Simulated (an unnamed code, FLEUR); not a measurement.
An unnamed-code input for a self-consistent single point of LaPt₅ (P6/mmm, 6 atoms in the cell) (DFT, LDA (PW92), plane waves, PAW files made with PBE):

Unnamed-code input:
```yaml
# LaPt5
crystal:
  lattice:
    - [5.428550, 0.000000, 0.000000]
    - [-2.714275, 4.701262, 0.000000]
    - [0.000000, 0.000000, 4.393330]
  atoms:
    - { symbol: La, position: [0.000000, 0.000000, 0.000000] }
    - { symbol: Pt, position: [0.333333, 0.666667, 0.000000] }
    - { symbol: Pt, position: [0.666667, 0.333333, 0.000000] }
    - { symbol: Pt, position: [0.500000, 0.000000, 0.500000] }
    - { symbol: Pt, position: [0.500000, 0.500000, 0.500000] }
    - { symbol: Pt, position: [0.000000, 0.500000, 0.500000] }
kpoints:
  mp_grid: { grid: [6, 6, 7] }
hamiltonian:
  xc: lda
  pseudopotentials: { paw: { folder: ./paw }, kind: paw }
scf:
  occupations: { method: gaussian, width: 0.0073 Ry }
output:
  forces: true
  eigenvalues: true
  stress: true
```

Problem. Write the same calculation as an input for FLEUR.

Solution. One input that does it (others would too):

Input of the input generator:

```
LaPt5 crystal
&input film=f /
10.2584725294 0.0000000521 0.0000000000
-5.1292363098 8.8840977884 0.0000000000
0.0000000000 0.0000000000 8.3021904751
1.0
1.0 1.0 1.0

6
57 0.0000000000 0.0000000000 0.0000000000
78 0.3333333333 0.6666666667 -0.0000000000
78 0.6666666667 0.3333333333 0.0000000000
78 0.5000000000 0.0000000000 0.5000000000
78 0.5000000000 0.5000000000 0.5000000000
78 0.0000000000 0.5000000000 0.5000000000

&comp jspins=1 /
&exco xctyp='pz' /
&kpt div1=6 div2=6 div3=7 gamma=t /
&end /
```

```xml
<?xml version="1.0" encoding="UTF-8" standalone="no"?>
<fleurInput fleurInputVersion="0.39">
   <comment>
      LaPt5 crystal                                                                                       
   </comment>
   <calculationSetup>
      <cutoffs Kmax="4.3" Gmax="15.0" GmaxXC="15.0" numbands="0"/>
      <scfLoop itmax="60" minDistance="0.00001" maxIterBroyd="15" imix="Anderson" alpha="0.05" precondParam="0.0" spinf="2.0"/>
      <coreElectrons ctail="T" frcor="F" kcrel="0" coretail_lmax="0"/>
      <xcFunctional name="pz" relativisticCorrections="F"/>
      <magnetism jspins="1"/>
      <soc l_soc="F" theta="0.0" phi="0.0" spav="F"/>
      <expertModes spex="0" secvar="F"/>
      <geometryOptimization l_f="T" forcealpha="1.0" forcemix="BFGS" epsdisp="0.00001" epsforce="0.00001"/>
      <ldaU l_linMix="F" mixParam="0.05" spinf="1.0"/>
   </calculationSetup>
   <cell>
      <bzIntegration valenceElectrons="91.0" mode="gauss" fermiSmearingEnergy="0.00367493">
         <kPointListSelection listName="default-1"/>
         <!-- k-points included here -->
         <xi:include xmlns:xi="http://www.w3.org/2001/XInclude" href="kpts.xml"> </xi:include>
      </bzIntegration>
      <!-- symmetry operations included here -->
      <xi:include xmlns:xi="http://www.w3.org/2001/XInclude" href="sym.xml"> </xi:include>
      <bulkLattice scale="1.0">
         <bravaisMatrix>
            <row-1>   10.2584725294000005     0.0000000521000000     0.0000000000000000</row-1>
            <row-2>   -5.1292363097999996     8.8840977884000001     0.0000000000000000</row-2>
            <row-3>    0.0000000000000000     0.0000000000000000     8.3021904750999997</row-3>
         </bravaisMatrix>
      </bulkLattice>
   </cell>
   <atomSpecies>
      <species name="Lanthanum (La)" element="La" atomicNumber="57">
         <mtSphere radius="2.63" gridPoints="925" logIncrement="0.014"/>
         <atomicCutoffs lmax="10" lnonsphr="8"/>
         <electronConfig flipSpins="F">
            <coreConfig>(1s1/2) (2s1/2) (2p1/2) (2p3/2) (3s1/2) (3p1/2) (3p3/2) (4s1/2) (3d3/2) (3d5/2) (4p1/2) (4p3/2) (4d3/2) (4d5/2)</coreConfig>
            <valenceConfig>(5s1/2) (5p1/2) (5p3/2) (6s1/2) (5d3/2) (5d5/2)</valenceConfig>
            <stateOccupation state="(5d3/2)" spinUp="0.2" spinDown="0.2"/>
            <stateOccupation state="(5d5/2)" spinUp="0.3" spinDown="0.3"/>
         </electronConfig>
         <energyParameters s="6" p="6" d="5" f="4"/>
         <lo type="SCLO" l="0" n="5" eDeriv="0"/>
         <lo type="SCLO" l="1" n="5" eDeriv="0"/>
      </species>
      <species name="Platinum (Pt)" element="Pt" atomicNumber="78">
         <mtSphere radius="2.34" gridPoints="823" logIncrement="0.016"/>
         <atomicCutoffs lmax="10" lnonsphr="8"/>
         <electronConfig flipSpins="F">
            <coreConfig>(1s1/2) (2s1/2) (2p1/2) (2p3/2) (3s1/2) (3p1/2) (3p3/2) (4s1/2) (3d3/2) (3d5/2) (4p1/2) (4p3/2) (5s1/2) (4d3/2) (4d5/2) (4f5/2) (4f7/2)</coreConfig>
            <valenceConfig>(5p1/2) (5p3/2) (6s1/2) (5d3/2) (5d5/2)</valenceConfig>
            <stateOccupation state="(6s1/2)" spinUp="0.5" spinDown="0.5"/>
            <stateOccupation state="(5d3/2)" spinUp="1.8" spinDown="1.8"/>
            <stateOccupation state="(5d5/2)" spinUp="2.7" spinDown="2.7"/>
         </electronConfig>
         <energyParameters s="6" p="6" d="5" f="5"/>
         <lo type="SCLO" l="1" n="5" eDeriv="0"/>
      </species>
   </atomSpecies>
   <atomGroups>
      <atomGroup species="Lanthanum (La)">
         <relPos label="                   1">.0000000000 .0000000000 .0000000000</relPos>
         <force calculate="T" relaxXYZ="TTT"/>
      </atomGroup>
      <atomGroup species="Platinum (Pt)">
         <relPos label="                   2">1.000/3.000 -1.000/3.000 .0000000000</relPos>
         <relPos label="                   3">-1.000/3.000 1.000/3.000 .0000000000</relPos>
         <force calculate="T" relaxXYZ="TTT"/>
      </atomGroup>
      <atomGroup species="Platinum (Pt)">
         <relPos label="                   4">1.000/2.000 .0000000000 1.000/2.000</relPos>
         <relPos label="                   5">1.000/2.000 1.000/2.000 1.000/2.000</relPos>
         <relPos label="                   6">.0000000000 1.000/2.000 1.000/2.000</relPos>
         <force calculate="T" relaxXYZ="TTT"/>
      </atomGroup>
   </atomGroups>
   <output dos="F" band="F" slice="F">
      <checks vchk="F" cdinf="F"/>
      <bandDOS minEnergy="-.5*Htr" maxEnergy="0.5*Htr" sigma="0.015" storeEVData="T"/>
      <vacuumDOS vacdos="F" integ="F" star="F" nstars="0" locx1="0.0" locy1="0.0" locx2="0.0" locy2="0.0" nstm="0" tworkf="0.0"/>
      <unfoldingBand unfoldBand="F" supercellX="1" supercellY="1" supercellZ="1"/>
      <plotting iplot="0" polar="F">
         <plot TwoD="T" vec1="  1.0  0.0  0.0" vec2="  0.0  1.0  0.0" vec3="  0.0  0.0  1.0" zero="  0.0  0.0  0.0" file="plot"/>
      </plotting>
      <chargeDensitySlicing numkpt="0" minEigenval="0.0" maxEigenval="0.0" nnne="0" pallst="F"/>
      <specialOutput eonly="F"/>
      <magneticCircularDichroism mcd="F" energyLo="-10.0" energyUp="0.0"/>
   </output>
  <!-- We include the file relax.xml here to enable relaxations (see documentation) -->
  <xi:include xmlns:xi="http://www.w3.org/2001/XInclude" href="relax.xml"> <xi:fallback/> </xi:include>
</fleurInput>
```

The FLEUR input computes the forces but not the stress that the unnamed-code input also asks for. Basis settings and potentials, where a program has them, do not carry over. This input uses DFT, LDA (Perdew-Zunger), all-electron FLAPW (FLEUR), scalar-relativistic valence. LDA parametrisations can differ slightly between programs. The width in Ry is rounded to four decimals.

The starting cell comes from a database of computed structures (which also holds hypothetical and non-ambient phases and stackings), without a prior relaxation at this level.
